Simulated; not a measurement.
Base system: ScCuO2 (space group P6_3/mmc, No. 194; a = 3.203 Å, c = 11.284 Å). Axes: x lies along a and z along c of the hexagonal cell.

Calculations: PBEsol (PAW, spin-orbit coupling left out).

It is then changed as follows: uniaxial strain ε_zz = −0.75 %, all other strain components held at zero, atoms relaxed at fixed cell.

**Question.** Predict the stress tensor and what it implies for the stiffness.

**Answer.** Stress of the strained cell less that of the base (GPa, compression positive):
```
   0.85    0.00    0.00
   0.00    0.85    0.00
   0.00    0.00    2.99
```

Then −Δσ_ii/ε with ε = -0.0075 gives relaxed-ion elastic constants: C33 ≈ 399 GPa, C13 ≈ 113 GPa and C23 ≈ 113 GPa.

Whether these cells are dynamically stable was not tested. No Hubbard U is applied. The final runs are not spin-polarised.
